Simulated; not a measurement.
Data:

```yaml
crystal:
  lattice:
    - [0.00000, 2.78940, 2.78940]
    - [2.78940, 0.00000, 2.78940]
    - [2.78940, 2.78940, 0.00000]
  atoms:
    - { symbol: In, position: [0.00000, 0.00000, 0.00000] }
    - { symbol: P, position: [0.25000, 0.25000, 0.25000] }
```

Calculation: PBEsol with spin-orbit coupling, rigid bands (plane waves, PAW). Condition of this run: hydrostatic pressure 15 GPa with spin-orbit coupling (the target of the relaxation). How the cell was made: cell and atoms relaxed with PBEsol, then loaded as said. The zinc-blende structure is kept throughout, though real InP turns to metallic rock salt below this pressure.

Question: What conductivity effective mass do dilute holes have at 300 K?

Answer: 0.46 mₑ.

Question: Predict the electron conductivity mass (n e² τ/σ) at 300 K, by direction if it differs.

Answer: 0.36 mₑ.

Question: And the band gap?

Answer: 1.31 eV at this level; semilocal functionals usually fall short of the measured gap.

Rigid bands, one relaxation time for all states, no polarons.
